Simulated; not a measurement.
## KTaO3 under a change: biaxial strain +2.00 %, plane normal [111], relaxed out of plane

The parent structure is KTaO$_{3}$ in the cubic perovskite structure (space group Pm-3m, No. 221; a = 3.985 Å). Axes: x, y, z lie along the cube axes.

One thing is altered: tensile biaxial strain of 2.00 % in the plane normal to [111], as in epitaxy on a mismatched substrate; the out-of-plane cell vector and the atoms relax.

The values are results of PBEsol, PAW, 420 eV (no spin-orbit coupling), not measurements. k-mesh 8×8×8 (Γ-centred); smearing 0.05 eV (Fermi–Dirac).

* **Volume per atom**: 12.97 Å³ (base 12.66 Å³)
* **Energy relative to the base (free energy F)**: +11 meV/atom
* **Pressure (mean of the normal stresses, compression positive)**: -46.2 kbar (base 0.0 kbar)
* **Band gap**: 1.98 eV (base 2.14 eV)
* **Gap character**: indirect, T → Γ
* **Electron mass**: 0.47 mₑ out of plane, 0.36 mₑ in plane (at Γ)
* **Hole mass**: 2.7 mₑ out of plane, 1.4 mₑ in plane (at T)
* **Out-of-plane strain**: -1.55 %
* **Ratio −ε⊥/ε∥**: 0.78

With Ta present, leaving out spin-orbit coupling can change the band edges. Masses are band curvatures over ±0.01 Å⁻¹ around the edge. Symmetry (R-3m under strain) holds the atoms at centrosymmetric sites, so a polar distortion could not appear; whether these cells are dynamically stable was not tested. Labels are those of the standard path for the cell's own space group.
